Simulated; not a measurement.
Consider La$_{2}$O$_{3}$ (space group P-3m1, No. 164; a = 3.9061 Å, c = 6.0400 Å). Axes: x lies along a and z along c of the hexagonal cell.

One thing is altered: compressive biaxial strain of 3.39 % in the plane normal to [001], as in epitaxy on a mismatched substrate; the out-of-plane cell vector and the atoms relax.

Levels (PAW): PBEsol (420 eV, no spin-orbit coupling); r2SCAN (500 eV, no SOC); HSE06 (420 eV, spin-orbit coupling left out).

One geometry, relaxed with PBEsol, under each level:

```csv
level,band gap,lowest conduction level above the VBM at special points,pressure
PBEsol,3.59 eV,M 3.59 eV; K 3.82 eV; L 4.11 eV; Γ 4.17 eV,60.7 kbar
r2SCAN,?,?,?
HSE06,5.22 eV,M 5.22 eV; K 5.40 eV; L 5.94 eV; Γ 6.13 eV,–
```

Give the withheld r2SCAN results.


- r2SCAN, band gap: 4.13 eV
- r2SCAN, lowest conduction level above the VBM at special points: M 4.13 eV; K 4.31 eV; L 4.67 eV; Γ 4.76 eV
- r2SCAN, pressure: 104.8 kbar

Single points use the geometry relaxed with PBEsol. Their cutoffs differ, which shifts pressures a little. The hybrid gap comes from the SCF mesh plus the semilocal run's edge points and a few special points and is an upper bound. No phonon test of stability was made.
